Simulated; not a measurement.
Consider Ir in the fcc (Cu type) structure (space group Fm-3m, No. 225; a = 3.872 Å; relaxed with 0.1 eV smearing). Axes: x, y, z lie along the cube axes.

All numbers come from PBE/PAW, without spin-orbit coupling.

Base values:

- Volume per atom: 14.51 Å³

It is then changed as follows: uniaxial stress, 8 GPa tension along x, with the cell and atoms free to relax against it.

Q: How does this affect the energy relative to the base and volume per atom?

A: The energy increases by 6.6 meV/atom; the volume per atom grows by 0.12 Å³ to 14.63 Å³.

Load acts through the strain it causes; cell and atoms are relaxed under it. Beyond what the load breaks, stability against distortions was not tested. The final runs are not spin-polarised.
